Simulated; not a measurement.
A geometry from early in the relaxation of S on the 1x1 (110) surface of bcc Ta, one in a 1x1 cell, started at the site 'hollow Ta-Ta-Ta'.

```yaml
crystal:
  lattice:
    - [2.87436, 0.00000, 0.00000]
    - [-0.95812, 2.70998, 0.00000]
    - [0.00000, 0.00000, 26.50000]
  atoms:
    - { symbol: Ta, position: [0.50000, 0.50000, 0.37116] }
    - { symbol: Ta, position: [0.00000, 0.00000, 0.45545] }
    - { symbol: Ta, position: [0.50000, 0.50000, 0.54455] }
    - { symbol: Ta, position: [0.00000, 0.00000, 0.62884] }
    - { symbol: S, position: [0.37500, 0.62500, 0.71186] }
```

Set-up: 5 atoms, 6.8 Å thick at the start under the adsorbate (thin: gaps and levels are the slab's own); mesh 10x10x1; 0.1 eV smearing; dipole correction on; one frame; symmetry of the start imposed; no spin, no spin-orbit, no U, no dispersion correction.

**Question.** Which of the free atoms feel forces over three tenths of the largest in PBE, and what are they? Held atoms (counted from 1): 1, 2.

**Answer.** 

```csv
atom,Fx (eV/Å),Fy,Fz
Ta4,0.07,-0.05,2.76
S5,-0.08,0.06,-2.25
```
